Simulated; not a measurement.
Response to strain in C

The reference is C in the diamond structure (space group Fd-3m, No. 227; a = 3.5716 Å). Axes: x, y, z lie along the cube axes.

Strains are applied to the cell and any free atomic positions relax.

Level of theory: PBE/PAW, without spin-orbit coupling.

Notes on the quantities. energy relative to the base: free energy F.

```json
[
 {"variant": "base", "electron mass": "1.7 mₑ along k, 0.29 mₑ across (off the special points)", "energy relative to the base": "0 meV/atom", "volume per atom": "5.69 Å³"},
 {"variant": "uniaxial strain ε_zz = −3.00 %", "electron mass": "1.5 mₑ along k, 0.29 mₑ across (off the special points)", "energy relative to the base": "+17 meV/atom", "volume per atom": "5.52 Å³"},
 {"variant": "uniaxial strain ε_zz = −2.00 %", "electron mass": "1.5 mₑ along k, 0.29 mₑ across (off the special points)", "energy relative to the base": "?", "volume per atom": "5.58 Å³"},
 {"variant": "uniaxial strain ε_zz = −1.50 %", "electron mass": "1.5 mₑ along k, 0.29 mₑ across (off the special points)", "energy relative to the base": "+4.3 meV/atom", "volume per atom": "5.61 Å³"},
 {"variant": "uniaxial strain ε_zz = −1.00 %", "electron mass": "1.7 mₑ along k, 0.29 mₑ across (off the special points)", "energy relative to the base": "+1.9 meV/atom", "volume per atom": "5.64 Å³"},
 {"variant": "uniaxial strain ε_zz = −0.50 %", "electron mass": "1.7 mₑ along k, 0.29 mₑ across (off the special points)", "energy relative to the base": "+0.5 meV/atom", "volume per atom": "5.67 Å³"},
 {"variant": "uniaxial strain ε_zz = +0.50 %", "electron mass": "1.6 mₑ along k, 0.29 mₑ across (off the special points)", "energy relative to the base": "+0.5 meV/atom", "volume per atom": "5.72 Å³"},
 {"variant": "uniaxial strain ε_zz = +1.00 %", "electron mass": "1.5 mₑ along k, 0.29 mₑ across (off the special points)", "energy relative to the base": "+1.9 meV/atom", "volume per atom": "5.75 Å³"},
 {"variant": "uniaxial strain ε_zz = +2.00 %", "electron mass": "1.5 mₑ along k, 0.29 mₑ across (off the special points)", "energy relative to the base": "+7.3 meV/atom", "volume per atom": "5.81 Å³"},
 {"variant": "uniaxial strain ε_zz = +2.50 %", "electron mass": "–", "energy relative to the base": "+11 meV/atom", "volume per atom": "5.84 Å³"}
]
```

**Question.** Fill in the withheld entries from the trend.

**Answer.** 
- uniaxial strain ε_zz = −2.00 %, energy relative to the base: +7.6 meV/atom

The levels and masses belong to the bands next to the band gap. Masses are band curvatures over ±0.01 Å⁻¹ around the edge. Along k means along the line from Γ to the band edge. Whether these cells are dynamically stable was not tested. Labels are those of the standard path for the cell's own space group.
